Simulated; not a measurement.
BeSe under load (space group I-4m2), r2SCAN with spin-orbit coupling, rigid bands. Condition of this run: uniaxial stress zz = -2 GPa (compression positive) (the target of the relaxation). Band gap 2.90 eV, N_c = 1.29e19 cm⁻³ and N_v = 1.00e19 cm⁻³ at 300 K, conductivity masses along z (a = (0.00, 2.57, 2.63) Å; b = (2.57, 0.00, 2.63) Å; c = (2.57, 2.57, 0.00) Å) of 0.282 mₑ (electrons) and 0.652 mₑ (holes). Take k_BT = 0.02585 eV.

Question: A film of it is 3 nm thick, with its normal along the direction named. Estimate the confinement energies in an infinite well.

Answer: ħ²π²/(2m t²) = 0.376 eV·nm²/(m/mₑ × t²) gives 148 meV for electrons and 64.1 meV for holes, so the gap would widen to about 3.11 eV. Finite barriers and nonparabolic bands lower this, and with several valleys or bands the heaviest mass along the normal sets the lowest level, not this average.

Question: What thermal injection velocity √(2k_BT/πm) limits a ballistic channel along the direction named?

Answer: 1.01e7 cm/s for electrons and 6.66e6 cm/s for holes, a ratio of √(m_h/m_e) = 1.52, for dilute carriers.

Question: Find the intrinsic carrier density and the intrinsic Fermi level.

Answer: n_i = √(N_c N_v) exp(−E_g/2k_BT) = 1.14e19 × exp(−56.09) = 5.0e-6 cm⁻³. The level lies (k_BT/2) ln(N_v/N_c) = -3 meV from mid-gap (positive towards the conduction band). Each 0.1 eV added to the gap lowers n_i by a factor of 6.9.

Rigid bands with the computed gap; masses take one relaxation time for all states.
